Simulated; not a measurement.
```
CELL_PARAMETERS angstrom
      3.94120     0.00000     0.00000
      0.00000     5.57372     0.00000
      0.00000     0.00000    34.64477
ATOMIC_POSITIONS crystal
  Mg 0.00000 0.00000 0.99716
  Se 0.00000 0.50000 0.00011
  Mg 0.50000 0.50000 0.05870
  Se 0.50000 0.00000 0.05576
  Sc 0.00000 0.00000 0.11341
  As 0.00000 0.50000 0.11257
  Sc 0.50000 0.50000 0.16744
  As 0.50000 0.00000 0.16776
  Sc 0.00000 0.00000 0.22377
  As 0.00000 0.50000 0.22346
  Sc 0.50000 0.50000 0.27873
  As 0.50000 0.00000 0.27873
  Sc 0.00000 0.00000 0.33436
  As 0.00000 0.50000 0.33423
  Sc 0.50000 0.50000 0.38953
  As 0.50000 0.00000 0.38950
  Sc 0.00000 0.00000 0.44500
  As 0.00000 0.50000 0.44493
  Sc 0.50000 0.50000 0.50021
  As 0.50000 0.00000 0.50023
  Sc 0.00000 0.00000 0.55566
  As 0.00000 0.50000 0.55563
  Sc 0.50000 0.50000 0.61087
  As 0.50000 0.00000 0.61094
  Sc 0.00000 0.00000 0.66634
  As 0.00000 0.50000 0.66636
  Sc 0.50000 0.50000 0.72150
  As 0.50000 0.00000 0.72164
  Sc 0.00000 0.00000 0.77713
  As 0.00000 0.50000 0.77713
  Sc 0.50000 0.50000 0.83210
  As 0.50000 0.00000 0.83240
  Sc 0.00000 0.00000 0.88842
  As 0.00000 0.50000 0.88810
  Sc 0.50000 0.50000 0.94245
  As 0.50000 0.00000 0.94329
```

Method: PBE (plane waves to 420 eV, PAW). Spin–orbit coupling is left out. Its k-point mesh 9×7×1, Fermi–Dirac width 0.05 eV.

Problem. This cell holds two materials in layers. Name them, and give its gap.

Solution. A (110) superlattice of 2 layers of MgSe and 16 of ScAs (both in the rock salt type), in-plane lattice that of BaO; the cell holds Mg2Se2Sc16As16.
The strain of bulk MgSe held on this lattice, in plane and along the normal comes out as +1.20 %, then -0.61 %, the strain of bulk ScAs held on this lattice, in plane and along the normal comes out as +1.64 %, then -1.05 % and the PBE gap of the superlattice by band count is none: the bands overlap, so that it is metallic at this level.
